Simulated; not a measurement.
**SiO2, carrier doping**

Start from SiO₂ in the rutile structure (space group P4_2/mnm, No. 136; a = 4.2362 Å, c = 2.6904 Å).

Carriers are added at fixed cell with a uniform background, and the atoms are relaxed; the runs are not spin-polarised, so any magnetism of the holes is left out; the Fermi–Dirac width is that of 300 K.

Computed with PBE (PAW; 420 eV plane waves; spin-orbit coupling left out).

Notes on the quantities. Fermi level from band edge: Fermi level relative to the doped band's edge (positive inside the band; to 0.05 eV).

```json
[
 {"hole density (10^21 cm⁻³)": "3", "Fermi level from band edge (eV)": "0.45"},
 {"hole density (10^21 cm⁻³)": "5", "Fermi level from band edge (eV)": "0.60"},
 {"hole density (10^21 cm⁻³)": "10", "Fermi level from band edge (eV)": "?"},
 {"hole density (10^21 cm⁻³)": "20", "Fermi level from band edge (eV)": "1.00"}
]
```

Problem. Fit E_F = C n^s, fitted as a line in log–log form (a parabolic band gives s = 2/3) to the rows shown and predict the withheld row.

Solution. Least squares on the printed values gives C = 0.30 eV, s = 0.41 (largest residual 0.03 eV); this predicts 0.76 eV, and the run gives 0.85 eV, 0.09 higher.

Carriers are added with a uniform compensating background; total energy and stress of such cells depend on the potential's zero and are not compared; many-body gap narrowing is missing at this level. No phonon test of stability was made.
